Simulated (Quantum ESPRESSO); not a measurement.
**Input and output of a self-consistent single point for Nb₃WS₈ (Cm, 12 atoms in the cell) (Quantum ESPRESSO)**

Level of theory: PBEsol, GBRV 1.5 ultrasoft (PBESOL) pseudopotentials (plane waves; Quantum ESPRESSO).

This input was run:

```fortran
&control
 calculation = 'scf',
 prefix = 'nb3ws8',
 outdir = './tmp/',
 pseudo_dir = './',
 tprnfor = .true.,
 tstress = .true.,
/
&system
 ibrav = 0,
 nat = 12,
 ntyp = 3,
 ecutwfc = 40,
 ecutrho = 320,
 occupations = 'smearing',
 smearing = 'cold',
 degauss = 0.0147,
 nspin = 2,
 starting_magnetization(1) = 0.077,
/
&electrons
 conv_thr = 1.0d-10,
 mixing_beta = 0.3,
/
ATOMIC_SPECIES
Nb    92.9064  nb_pbesol_v1.uspp.F.UPF
W    183.8400  w_pbesol_v1.2.uspp.F.UPF
S     32.0600  s_pbesol_v1.4.uspp.F.UPF
CELL_PARAMETERS angstrom
   2.87561000    -1.66025500     0.00000000
   2.87561000     1.66025500     0.00000000
  -1.88577800     0.00000000    25.52752100
ATOMIC_POSITIONS bohr
Nb    7.30485312    0.00000000   48.21783292
Nb    7.26303729    0.00000000   12.04022742
Nb    3.65182865    0.00000000   24.13834287
W     0.04215059    0.00000000   36.21426792
S     3.66500637    0.00000000   33.35074013
S     0.06009351    0.00000000   45.23563468
S     0.01762913    0.00000000    9.06092358
S     7.27465295    0.00000000   21.16048623
S     3.62184394    0.00000000    2.96000783
S     0.01642948    0.00000000   15.02676727
S     7.27377935    0.00000000   27.12632992
S     3.66586758    0.00000000   39.07683090
K_POINTS automatic
6 6 1  0 0 0
```

Output (repeated stretches shortened):

```
     Message from routine setup:
     using ibrav=0 with symmetry is DISCOURAGED, use correct ibrav instead
     G-vector sticks info
     --------------------
     sticks:   dense  smooth     PW     G-vecs:    dense   smooth      PW
     Sum         859     433    139               158809    56335   10175

     bravais-lattice index     =            0
     lattice parameter (alat)  =       6.2748  a.u.
     unit-cell volume          =    1644.9020 (a.u.)^3
     number of atoms/cell      =           12
     number of atomic types    =            3
     number of electrons       =       101.00
     number of Kohn-Sham states=           61
     kinetic-energy cutoff     =      40.0000  Ry
     charge density cutoff     =     320.0000  Ry
     scf convergence threshold =      1.0E-10
     mixing beta               =       0.3000
     number of iterations used =            8  plain     mixing
     Exchange-correlation= SLA  PW   PSX  PSC
                           (   1   4  10   8   0   0   0)

     crystal axes: (cart. coord. in units of alat)
               a(1) = (   0.866023  -0.500005   0.000000 )
               a(2) = (   0.866023   0.500005   0.000000 )
               a(3) = (  -0.567924   0.000000   7.687904 )

     reciprocal axes: (cart. coord. in units 2 pi/alat)
               b(1) = (  0.577352 -0.999991  0.042650 )
               b(2) = (  0.577352  0.999991  0.042650 )
               b(3) = ( -0.000000  0.000000  0.130074 )

     ./nb_pbesol_v1.uspp.F.UPF
     Pseudo is Ultrasoft + core correction, Zval = 13.0
     Using radial grid of  887 points,  6 beta functions with:
     Q(r) pseudized with  6 coefficients,  rinner =    1.000   1.000   1.000
                                                       1.000   1.000

     ./w_pbesol_v1.2.uspp.F.UPF
     Pseudo is Ultrasoft + core correction, Zval = 14.0
     Using radial grid of  923 points,  8 beta functions with:
   [... lines left out ...]
        k(    2) = (   0.0962253   0.1666651   0.0071084), wk =   0.1111111
        k(    3) = (   0.1924507   0.3333302   0.0142168), wk =   0.1111111
        k(    4) = (  -0.2886760  -0.4999953  -0.0213252), wk =   0.0555556
        k(    5) = (   0.1924507   0.0000000   0.0142168), wk =   0.0555556
        k(    6) = (   0.2886760   0.1666651   0.0213252), wk =   0.1111111
        k(    7) = (  -0.1924507  -0.6666604  -0.0142168), wk =   0.1111111
        k(    8) = (  -0.0962253  -0.4999953  -0.0071084), wk =   0.1111111
        k(    9) = (   0.0000000  -0.3333302   0.0000000), wk =   0.0555556
        k(   10) = (   0.3849014   0.0000000   0.0284336), wk =   0.0555556
        k(   11) = (  -0.0962253  -0.8333255  -0.0071084), wk =   0.1111111
        k(   12) = (  -0.0000000  -0.6666604  -0.0000000), wk =   0.0555556
        k(   13) = (  -0.5773521   0.0000000  -0.0426504), wk =   0.0277778

     Dense  grid:   158809 G-vectors     FFT dimensions: (  36,  36, 288)

     Smooth grid:    56335 G-vectors     FFT dimensions: (  25,  25, 200)

     Initial potential from superposition of free atoms

     starting charge     100.8920, renormalised to     101.0000

     negative rho (up, down):  3.131E-02 3.131E-02
     Self-consistent Calculation

     iteration #  1     ecut=    40.00 Ry     beta= 0.30
     Davidson diagonalization with overlap
     ethr =  1.00E-02,  avg # of iterations =  2.8

     negative rho (up, down):  3.260E-02 3.259E-02

     total energy              =    -689.05056842 Ry
     estimated scf accuracy    <      34.74543069 Ry

     total magnetization       =     0.11 Bohr mag/cell
     absolute magnetization    =     0.52 Bohr mag/cell

     iteration #  2     ecut=    40.00 Ry     beta= 0.30
     Davidson diagonalization with overlap
     ethr =  1.00E-02,  avg # of iterations = 12.9

     negative rho (up, down):  3.175E-02 3.174E-02

     total energy              =    -642.58780025 Ry
     estimated scf accuracy    <    4200.02692753 Ry

     total magnetization       =     0.52 Bohr mag/cell
     absolute magnetization    =     0.55 Bohr mag/cell

     iteration #  3     ecut=    40.00 Ry     beta= 0.30
     Davidson diagonalization with overlap
     ethr =  1.00E-02,  avg # of iterations = 10.1

   [... lines left out ...]

     total magnetization       =     0.83 Bohr mag/cell
     absolute magnetization    =     0.85 Bohr mag/cell

     iteration # 50     ecut=    40.00 Ry     beta= 0.30
     Davidson diagonalization with overlap
     ethr =  1.40E-13,  avg # of iterations =  3.4

     negative rho (up, down):  3.294E-02 3.294E-02

     Magnetic moment per site  (integrated on atomic sphere of radius R)
     atom   1 (R=0.308)  charge=  9.7824  magn=  0.1327
     atom   2 (R=0.308)  charge=  9.7819  magn=  0.1444
     atom   3 (R=0.308)  charge=  9.7821  magn=  0.1323
     atom   4 (R=0.304)  charge= 10.4607  magn= -0.0001
     atom   5 (R=0.304)  charge=  4.2192  magn= -0.0004
     atom   6 (R=0.304)  charge=  4.2108  magn=  0.0101
     atom   7 (R=0.304)  charge=  4.2081  magn=  0.0117
     atom   8 (R=0.304)  charge=  4.2082  magn=  0.0114
     atom   9 (R=0.304)  charge=  4.2074  magn=  0.0111
     atom  10 (R=0.304)  charge=  4.2064  magn=  0.0111
     atom  11 (R=0.304)  charge=  4.2097  magn=  0.0095
     atom  12 (R=0.304)  charge=  4.2200  magn= -0.0003
     End of self-consistent calculation

 ------ SPIN UP ------------

          k = 0.0000 0.0000 0.0000 (  7055 PWs)   bands (ev):

   -65.7611 -46.2990 -46.2921 -46.2901 -29.9276 -29.8677 -29.8676 -22.4278
   -22.4212 -22.4194 -22.2588 -22.2586 -22.2509 -22.2507 -22.2492 -22.2492
    -6.0202  -4.9617  -4.9127  -4.8358  -4.2867  -3.7306  -3.6364  -3.5249
     2.4038   3.2068   3.4061   3.7711   5.2554   5.2558   6.2656   6.3085
     6.3089   6.3153   6.3157   6.3199   6.3206   6.4685   6.4711   7.0173
     7.1076   7.3838   7.3857   7.3943   7.3954   7.4056   7.4070   8.0778
     8.7752   9.3328   9.5772   9.8042  10.9875  10.9905  11.3203  11.3214
    11.5571  11.5589  11.5792  11.5806  11.5998

          k = 0.0962 0.1667 0.0071 (  7057 PWs)   bands (ev):

   -65.7588 -46.2896 -46.2827 -46.2806 -29.9221 -29.9181 -29.8804 -22.4070
   -22.4004 -22.3985 -22.3595 -22.3516 -22.3501 -22.2813 -22.2734 -22.2717
    -5.6466  -4.6174  -4.5734  -4.4967  -4.1646  -3.6099  -3.5252  -3.4292
     2.8219   3.5972   3.7831   4.1485   4.4076   5.3623   5.5025   5.5176
     5.5314   5.6217   5.8920   5.9605   6.1472   6.3172   6.6451   6.6574
     6.6691   6.8652   6.8830   6.9008   7.1773   7.5575   7.6512   8.1106
     8.3633   8.8795   9.0096   9.0650  10.8990  10.9229  10.9950  11.2168
    11.3751  11.4108  11.4696  11.5105  11.5728

   [... 11 blocks of this kind left out ...]

 ------ SPIN DOWN ----------

          k = 0.0000 0.0000 0.0000 (  7055 PWs)   bands (ev):

   -65.7611 -46.1864 -46.1841 -46.1836 -29.9275 -29.8679 -29.8678 -22.3200
   -22.3181 -22.3167 -22.1212 -22.1211 -22.1191 -22.1191 -22.1175 -22.1174
    -6.0204  -4.9314  -4.8839  -4.8050  -4.2861  -3.7119  -3.6180  -3.5060
     2.4081   3.2919   3.4931   3.8702   5.2551   5.2556   6.2787   6.4129
     6.4131   6.4163   6.4167   6.4262   6.4269   6.4689   6.4716   7.0441
     7.1357   7.4330   7.4348   7.4419   7.4431   7.4558   7.4573   8.0983
     8.8253   9.4374   9.7095   9.9430  10.9875  10.9905  11.3210  11.3222
    11.6121  11.6137  11.6321  11.6336  11.6545

          k = 0.0962 0.1667 0.0071 (  7057 PWs)   bands (ev):

   [... lines left out ...]
     the Fermi energy is     8.5931 ev
!    total energy              =    -705.81989295 Ry
     total magnetization       =     0.83 Bohr mag/cell
     absolute magnetization    =     0.85 Bohr mag/cell
   [... lines left out ...]

     Forces acting on atoms (cartesian axes, Ry/au):

     atom    1 type  1   force =    -0.00004548    0.00000000   -0.00003155
     atom    2 type  1   force =    -0.00012119    0.00000000    0.00039333
     atom    3 type  1   force =    -0.00008689    0.00000000    0.00039394
     atom    4 type  2   force =     0.00019105    0.00000000   -0.00038473
     atom    5 type  3   force =    -0.00008242    0.00000000    0.00573527
     atom    6 type  3   force =    -0.00007269    0.00000000    0.01452929
     atom    7 type  3   force =    -0.00000888    0.00000000    0.01428597
     atom    8 type  3   force =    -0.00000423    0.00000000    0.01423757
     atom    9 type  3   force =     0.00012056    0.00000000   -0.01434279
     atom   10 type  3   force =     0.00012490    0.00000000   -0.01464937
     atom   11 type  3   force =     0.00009225    0.00000000   -0.01493724
     atom   12 type  3   force =    -0.00010700    0.00000000   -0.00522969

     Total force =     0.036362     Total SCF correction =     0.000018

     negative rho (up, down):  3.294E-02 3.294E-02
          total   stress  (Ry/bohr**3)                   (kbar)     P=      -49.66
  -0.00038318   0.00000000   0.00000023          -56.37        0.00        0.03
   0.00000000  -0.00038347  -0.00000000            0.00      -56.41       -0.00
   0.00000023   0.00000000  -0.00024610            0.03        0.00      -36.20

   JOB DONE.
```

The run converged in 50 iterations.

The starting cell comes from a database of computed structures (which also holds hypothetical and non-ambient phases and stackings), without a prior relaxation at this level. The run started ferromagnetic and ended with a weak moment of 0.83 μB per cell, mostly on Nb. Another magnetic order may lie lower, and so small a moment can change with a k-mesh denser than 6×6×1 or with less smearing. With a pressure of about -5 GPa the cell is away from its equilibrium volume at this level.

Cost on one core of a shared machine: roughly 30 min.
